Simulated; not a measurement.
PBE against r2SCAN: Be, tensor shear ε_yz = +0.93 %

Base system: Be in the hcp (Mg type) structure (space group P6_3/mmc, No. 194; a = 2.263 Å, c = 3.566 Å; relaxed with 0.1 eV smearing). Axes: x lies along a and z along c of the hexagonal cell.

(Cell as relaxed with PBE.)

Levels (PAW): PBE (420 eV, spin-orbit coupling left out); r2SCAN (500 eV, no SOC).

Each level relaxes its own structure.

```
base                        PBE      r2SCAN
-------------------  ----------  ----------
volume per atom         7.91 Å³     7.91 Å³
lattice parameter a  4.276 bohr  4.274 bohr
band gap                   zero        zero
```

Perturbation: tensor shear ε_yz = +0.93 % (engineering shear γ = 0.0186), atoms relaxed at fixed cell.

| quantity | PBE | r2SCAN |
|---|---|---|
| stress (xx, yy, zz, yz, xz, xy; compression positive) | (0.0, 0.0, 0.1, -3.1, 0.0, 0.0) GPa | (0.0, 0.0, 0.1, -3.3, 0.0, 0.0) GPa |
| energy relative to the base (free energy F) | +1.4 meV/atom | +1.5 meV/atom |
| shortest interatomic distance | 4.140 bohr | 4.142 bohr |
| band gap | zero | zero |

The two agree on the band gap. Neither level is exact; r2SCAN is the comparison here, not a measurement.

The cells carry an imposed strain or load. No phonon test of stability was made.
